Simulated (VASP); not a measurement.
## Hf: energy against the displacement of an atom

Hf (hcp, P6_3/mmc, 21.542 Å³/atom and stress up to 0.11 GPa in the relaxed cell, c along z) under a displacement u of the Hf atom at (1.579, -0.911, 3.744) Å, one of 2 in the cell, and of all its periodic images, along (0, 0, 1). PBEsol in VASP (plane waves, PAW), 480 eV, 18×18×10 Γ-centred mesh, Methfessel-Paxton smearing 0.10 eV; the cell and the other atoms are held.

Here q stands for square of the displacement and y for E less E0.

```
square of the displacement (Å²)  E less E0 (meV/cell)
-------------------------------  --------------------
0.0000                                            0.0
0.0004                                            0.6
0.0016                                            2.7
0.0049                                            9.2
0.0324                                              ?
```

Using a straight line, estimate the missing y at q = 0.0324 from the other rows, showing the fit.

Means: q 0.0017250, y 3.12. About the means, the sum of products is 0.028077 and the sum of squares of q is 1.4827e-5; the slope is their ratio. Least squares gives y = -0.14 + 1894·q. Residuals (row less fit): 0.14, -0.02, -0.19, 0.06; standard error 0.17 (degrees of freedom: 2). By symmetry, u and −u have the same energy. Twice the slope is an effective force constant of this zone-centre displacement over the fitted range, 3.79 ± 0.09 eV/Å² (from scatter alone). The harmonic force constant at u = 0 is lower, since y/q rises along the fitted rows. At the withheld row, y = -0.14 + 1894 × 0.0324 = 61.23 meV/cell. The calculation gives 77.4 meV/cell, 16.17 meV/cell above the prediction (20.9 % of the range of y in the table). The row lies outside the fitted rows, so this is an extrapolation. From the scatter of the fitted rows alone, a prediction at this place has a standard error of 1.39 meV/cell, so the miss is 11.6 times that.

A polynomial of degree 2 through the 6 other runs of the series gives 80.6 there, so most of the miss is curvature that the fit leaves out. In a metal these values are sensitive to mesh and smearing; energies are taken to zero smearing, stresses follow the free energy. Rows are the converged runs of the series near zero and its far end, less any whose ions stayed unrelaxed beside relaxed ones; series whose fitted rows scatter by over a few per cent of the range, as at a crossing or softening among them, aren't shown in this form. Most that stay on the fit to the last digits aren't either.
